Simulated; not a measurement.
Consider Sc in the hcp (Mg type) structure (space group P6_3/mmc, No. 194; a = 3.319 Å, c = 5.166 Å).

Structures relaxed with Kohn–Sham DFT with the PBE functional, run with PAW and 420 eV plane waves, scalar-relativistic without spin-orbit coupling.

Base:

Simulated powder pattern, Cu Kα, λ = 1.54184 Å (kinematic, ideal powder, no thermal factors, no anomalous dispersion; the 14 strongest lines at most, above 2 %, up to 2θ = 90°):

| 2θ (°) | I/Imax (%) | hkl |
|---|---|---|
| 31.11 | 25 | (100) |
| 34.73 | 24 | (002) |
| 35.74 | 100 | (101) |
| 47.31 | 14 | (102) |
| 55.35 | 17 | (110) |
| 62.91 | 16 | (103) |
| 64.87 | 2.4 | (200) |
| 67.02 | 17 | (112) |
| 67.66 | 13 | (201) |
| 73.29 | 2.2 | (004) |
| 75.73 | 2.9 | (202) |
| 81.74 | 2.4 | (104) |
| 88.63 | 5.9 | (203) |

Perturbation: Ca replaces 25.0 % of the Sc, ordered in a cell of 8 atoms (starting symmetry P2_1/m) and fully relaxed.

Starting cell:

```
CELL_PARAMETERS angstrom
     -1.75383     3.03772     0.00000
     -5.26148    -3.03772     5.45933
      5.26148     3.03772     5.45933
ATOMIC_POSITIONS crystal
  Sc 0.50000 0.29167 0.45833
  Sc 0.00000 0.04167 0.70833
  Sc 0.50000 0.79167 0.95833
  Ca 0.00000 0.54167 0.20833
  Sc 0.00000 0.95833 0.29167
  Ca 0.50000 0.70833 0.54167
  Sc 0.00000 0.45833 0.79167
  Sc 0.50000 0.20833 0.04167
```

**Question.** Predict the new powder pattern.

**Answer.** 
Simulated powder pattern, Cu Kα, λ = 1.54184 Å (kinematic, ideal powder, no thermal factors, no anomalous dispersion; the 14 strongest lines at most, above 2 %, up to 2θ = 90°):

```
2θ (°)  I/Imax (%)       hkl
------  ----------  --------
30.17           42  (1 1 -1)
30.25           27  (2 0 -2)
32.52           69     (202)
34.03           44  (1 0 -3)
34.17           95     (012)
34.59          100     (210)
34.87           41  (3 0 -1)
44.61           14     (113)
53.55           16     (020)
53.69           29  (3 1 -3)
59.63           16     (412)
63.40           13  (1 1 -5)
64.06           16     (222)
64.98           26  (5 1 -1)
```

The indices refer to each structure's own conventional cell; one index is shown for lines that coincide. The space group is now P2_1/m (No. 11).

These are small ordered cells, not random alloys; other orderings at the same x differ. Whether these cells are dynamically stable was not tested. All final runs are without spin polarisation.
